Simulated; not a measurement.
A structure of TaS2-1T on SnS2 (a run towards one local minimum of the spacing) (SnS2 octahedral (1T); the planes next to the gap being S below and S above; layers strained to one cell) off equilibrium:

```
CELL_PARAMETERS angstrom
      9.69479     0.00000     0.00000
     -4.84740     8.39594     0.00000
      0.00000     0.00000    26.87700
ATOMIC_POSITIONS crystal
  S  0.23810 0.04762 0.33486
  S  0.38095 0.47619 0.33486
  S  0.52381 0.90476 0.33486
  S  0.66667 0.33333 0.33486
  S  0.80952 0.76190 0.33486
  S  0.95238 0.19048 0.33486
  S  0.09524 0.61905 0.33486
  Sn 0.00000 0.00000 0.38992
  Sn 0.14286 0.42857 0.38992
  Sn 0.28571 0.85714 0.38992
  Sn 0.42857 0.28571 0.38992
  Sn 0.57143 0.71429 0.38992
  Sn 0.71429 0.14286 0.38992
  Sn 0.85714 0.57143 0.38992
  S  0.19048 0.23809 0.44499
  S  0.33333 0.66667 0.44499
  S  0.47619 0.09524 0.44499
  S  0.61905 0.52381 0.44499
  S  0.76190 0.95238 0.44499
  S  0.90476 0.38095 0.44499
  S  0.04762 0.80952 0.44499
  S  0.00000 0.00000 0.56033
  S  0.00000 0.33333 0.56033
  S  0.00000 0.66667 0.56033
  S  0.33333 0.00000 0.56033
  S  0.33333 0.33333 0.56033
  S  0.33333 0.66667 0.56033
  S  0.66667 0.00000 0.56033
  S  0.66667 0.33333 0.56033
  S  0.66667 0.66667 0.56033
  Ta 0.22222 0.11111 0.61274
  Ta 0.22222 0.44444 0.61274
  Ta 0.22222 0.77778 0.61274
  Ta 0.55556 0.11111 0.61274
  Ta 0.55556 0.44444 0.61274
  Ta 0.55556 0.77778 0.61274
  Ta 0.88889 0.11111 0.61274
  Ta 0.88889 0.44444 0.61274
  Ta 0.88889 0.77778 0.61274
  S  0.11111 0.88889 0.66515
  S  0.11111 0.22222 0.66515
  S  0.11111 0.55556 0.66515
  S  0.44444 0.88889 0.66515
  S  0.44444 0.22222 0.66515
  S  0.44444 0.55556 0.66515
  S  0.77778 0.88889 0.66515
  S  0.77778 0.22222 0.66515
  S  0.77778 0.55556 0.66515
```

These are PBE+D3(BJ) (plane waves to 420 eV, PAW) values and carry that method's errors. Scalar-relativistic, without spin–orbit coupling; the runs are not spin-polarised. Its k-point mesh 4×4×1, Fermi–Dirac width 0.05 eV. A dipole correction is on.

Problem. What forces act on the atoms (eV/Å, in the order given)?

Solution. 
| atom | Fx | Fy | Fz |
|---|---|---|---|
| S1 | 0.011 | 0.011 | -0.019 |
| S2 | -0.010 | -0.001 | -0.025 |
| S3 | 0.006 | -0.008 | -0.025 |
| S4 | 0.000 | 0.000 | -0.048 |
| S5 | 0.004 | -0.015 | -0.019 |
| S6 | -0.015 | 0.004 | -0.019 |
| S7 | 0.004 | 0.009 | -0.025 |
| Sn8 | 0.000 | 0.000 | -0.023 |
| Sn9 | -0.009 | -0.020 | -0.055 |
| Sn10 | -0.013 | 0.018 | -0.055 |
| Sn11 | 0.020 | 0.011 | -0.044 |
| Sn12 | 0.022 | 0.002 | -0.055 |
| Sn13 | -0.019 | 0.012 | -0.044 |
| Sn14 | -0.001 | -0.023 | -0.044 |
| S15 | -0.049 | -0.038 | 0.085 |
| S16 | 0.000 | 0.000 | -0.075 |
| S17 | 0.060 | 0.011 | 0.089 |
| S18 | -0.020 | -0.057 | 0.089 |
| S19 | 0.058 | -0.024 | 0.085 |
| S20 | -0.039 | 0.046 | 0.089 |
| S21 | -0.009 | 0.062 | 0.085 |
| S22 | 0.000 | 0.000 | -3.564 |
| S23 | 0.031 | -0.029 | -3.452 |
| S24 | -0.003 | -0.062 | -3.452 |
| S25 | -0.041 | -0.012 | -3.452 |
| S26 | 0.055 | 0.028 | -3.452 |
| S27 | 0.000 | 0.000 | -3.124 |
| S28 | -0.052 | 0.034 | -3.452 |
| S29 | 0.000 | 0.000 | -3.613 |
| S30 | 0.010 | 0.041 | -3.452 |
| Ta31 | 0.029 | 0.053 | -0.152 |
| Ta32 | 0.015 | 0.026 | -0.187 |
| Ta33 | 0.015 | -0.026 | -0.187 |
| Ta34 | -0.047 | 0.031 | -0.119 |
| Ta35 | 0.050 | 0.025 | -0.119 |
| Ta36 | -0.030 | 0.000 | -0.187 |
| Ta37 | -0.060 | -0.001 | -0.152 |
| Ta38 | -0.004 | -0.056 | -0.119 |
| Ta39 | 0.031 | -0.051 | -0.152 |
| S40 | 0.005 | -0.004 | 3.598 |
| S41 | 0.001 | 0.007 | 3.598 |
| S42 | 0.000 | 0.010 | 3.610 |
| S43 | 0.009 | -0.005 | 3.610 |
| S44 | 0.004 | -0.008 | 3.606 |
| S45 | -0.009 | -0.005 | 3.610 |
| S46 | -0.006 | -0.002 | 3.598 |
| S47 | 0.005 | 0.008 | 3.606 |
| S48 | -0.009 | 0.001 | 3.606 |
